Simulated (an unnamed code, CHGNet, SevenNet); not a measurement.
## Enthalpy of formation of MoPt2 (Immm, No. 71) at several levels of theory

No measured value is used here.

| level (code) | value (eV/atom) |
|---|---|
| CHGNet 0.3.0 (CHGNet) | -0.314 |
| CHGNet-r²SCAN (CHGNet) | ? |
| SevenNet-0 (SevenNet) | -0.411 |
| LDA (unnamed code) | -0.415 |
| PBE (unnamed code) | ? |
| PBEsol (unnamed code) | -0.400 |
| r²SCAN (unnamed code) | -0.388 |

### Question
What belongs in the gaps?

### Answer

- CHGNet-r²SCAN (CHGNet), value (eV/atom): -0.361
- PBE (unnamed code), value (eV/atom): -0.374

Density-functional levels without +SOC have no spin–orbit coupling, which shifts binding energies of heavy elements. CHGNet 0.3.0, CHGNet-r²SCAN, SevenNet-0, LDA, PBE, PBEsol, r²SCAN: the relaxation could not lower the start's symmetry, so the cell can be a saddle point above a distorted one. CHGNet 0.3.0: the energies of CHGNet 0.3.0 hold corrections fitted to measured formation enthalpies. Each level is taken at its own relaxed cell. Cutoffs differ between the levels. The unnamed code's density-functional and Hartree–Fock values are scalar-relativistic unless marked +SOC, with PAW data made under PBE.

Machine-learned potentials (CHGNet 0.3.0, CHGNet-r²SCAN, SevenNet-0) are trained on DFT data, which may include these solids.
